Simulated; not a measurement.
**Smallest direct gap on the k points sampled of corundum Ga2O3 (metastable phase) at several levels of theory**

No measured value is used here.

```
level (code)                              value (eV)
----------------------------------------  ----------
LDA+SOC                                3.06
BLYP                                   3.22
PBE+SOC                                 [?]
PBEsol+SOC                             3.06
RPBE                                   3.21
r²SCAN+SOC                             3.83
B3LYP (VWN-RPA form)                   5.20
dielectric-dependent PBE hybrid         [?]
HSE06+SOC                              4.89
PBE0+SOC                                [?]
```

Problem. What belongs in the gaps?

Solution. 
- PBE+SOC, value (eV): 3.13
- dielectric-dependent PBE hybrid, value (eV): 5.41
- PBE0+SOC, value (eV): 5.60

At these levels the smallest gap is indirect and lower: LDA+SOC 2.81, BLYP 2.97, PBE+SOC 2.88, PBEsol+SOC 2.80, RPBE 2.96, r²SCAN+SOC 3.58, B3LYP (VWN-RPA form) 4.96, dielectric-dependent PBE hybrid 5.17, HSE06+SOC 4.65, PBE0+SOC 5.36 eV. Computed values are for a static lattice. Levels without +SOC have no spin–orbit coupling; where heavier elements are present it shifts gaps, mostly down, and can invert bands.  The dielectric-dependent PBE hybrid took an exact-exchange fraction of 0.231 (1/ε∞ as computed). Values are at the measured cell (atoms relaxed with PBEsol), the same at every level. Cutoffs and k meshes differ between the levels. The program's density-functional and Hartree–Fock values are scalar-relativistic unless marked +SOC, with PAW data made under PBE.
